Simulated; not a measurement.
Consider this model of amorphous Ti20O40.

```xyz
60
Lattice="9.1656 0.0048 0.0815 0.0048 9.4663 -0.2387 0.0815 -0.2387 9.0861" Properties=species:S:1:pos:R:3 pbc="T T T"
Ti     4.0959     4.6523     0.6518
Ti     7.5278     7.3487     5.7919
Ti     3.1348     0.8876     3.9053
Ti     7.3519     1.4734     7.7569
Ti     6.3667     4.3317     3.5251
Ti     1.2381     5.0756     5.6463
Ti     8.9205     0.6006     4.4919
Ti     2.0521     0.6308     0.6394
Ti     3.1849     6.3210     7.7233
Ti     7.3436     7.8424     2.8418
Ti     7.1607     4.6721     6.7288
Ti     9.0994     7.1625     8.5655
Ti     1.4358     3.5692     2.5895
Ti     1.0975     1.6597     6.7906
Ti     8.2133     2.0089     1.9657
Ti     4.0367     8.1960     1.7341
Ti     5.3050     1.4717     1.3910
Ti     4.1589     0.1330     7.1995
Ti     4.4667     6.6913     4.8384
Ti     7.6521     5.3660     1.1389
O      2.3814     9.3381     2.1658
O      6.1347     7.7535     4.5163
O      2.9381     5.8022     5.7394
O      3.6732     7.5856     3.5119
O      1.3622     6.1546     7.7101
O      6.0698     6.0655     6.4030
O      8.6748     3.9130     1.5740
O      3.9713     0.7763     5.5488
O      7.4167     5.8288     3.1085
O      9.1694     1.5936     8.2703
O      6.4781     2.6543     2.5779
O      5.8503     4.9755     1.2763
O      8.5947     5.7859     5.9228
O      9.0417     2.2851     3.6219
O      1.0494     1.9603     1.3623
O      3.9305     4.6630     7.9669
O      3.5868     6.8691     0.4924
O      3.9789     7.7738     6.7594
O      8.0023     5.4690     8.4198
O      4.3345     2.8153     0.7565
O      1.4555     0.6234     5.1115
O      1.2197     3.4188     6.3875
O      4.8117     5.1250     3.9601
O      8.0704     8.1131     7.3792
O      4.7372     0.6353     2.9325
O      2.5723     1.0861     7.8500
O      4.0362     0.1609     0.4754
O      1.0705     4.8143     3.9007
O      7.9991     0.1729     2.7943
O      8.2269     1.2191     6.0248
O      5.8588     7.9288     1.8061
O      2.4787     4.5759     1.5311
O      6.9982     1.2387     0.5852
O      6.9863     3.7997     5.1171
O      6.7575     3.1492     7.7431
O      1.0620     8.7448    -0.1752
O      2.7291     2.5735     3.4932
O      8.4508     7.1599     1.2899
O      5.8970     0.4132     7.3951
O      8.5983     8.1262     4.4677
```

The numbers are results of PBE, scalar-relativistic without spin-orbit coupling (plane waves to 420 eV, PAW), not measurements.

Preparation: random packing, a CHGNet melt and quench, and a DFT relaxation. O atoms were pushed apart under 1.9 Å during the dynamics, to hinder bonds among them. The hot cell started wider than the set density and was brought back towards it in steps. It is the lowest in DFT energy of 8 quenches. It is a model cell: composition and starting density were chosen by hand, and all elements were melted together. No dispersion term was used. A short ab initio anneal came between quench and relaxation. Its density started from a set value of 3.37 and ended at 3.37 g/cm³. Cooling (nominally 120 K/ps over its main leg) ran many orders faster than in experiment, which tends to leave more defects and strain. A cell of this size samples the disorder only roughly. The volume was held where the preparation left it and the shape relaxed, at a PBE pressure of 2.2 GPa. Stress components on the final sampling reach 2.2 GPa. On a 2×2×2 Γ-centred mesh force components of up to 0.17 eV/Å stay, since the relaxation ran on the zone centre alone.

Cut-offs for bonds: Ti-Ti 3.12 Å, Ti-O 2.52 Å, O-O 1.58 Å. Two cations that share two anions don't count as bonded, nor two that share one unless they lie closer than Ti-Ti 3.04 Å.

Q: Give the coordination numbers, mean bond lengths and angles.

A: 
```json
{
  "Mean coordination of Ti by anions": "5.25 (15 with 5, 5 with 6)",
  "Mean coordination of O": "2.62 (16 with 2, 23 with 3, 1 with 4)",
  "Mean Ti-O bond": "1.946 Å (spread 0.145 Å, 105 counted)",
  "Bond angle at Ti": "mean 105.4°, spread 26.7°",
  "Bond angle at O": "mean 119.5°, spread 21.8°"
}
```

Q: List the pairs of like atoms that count as bonded by the rules above.

A: There are none by these rules.
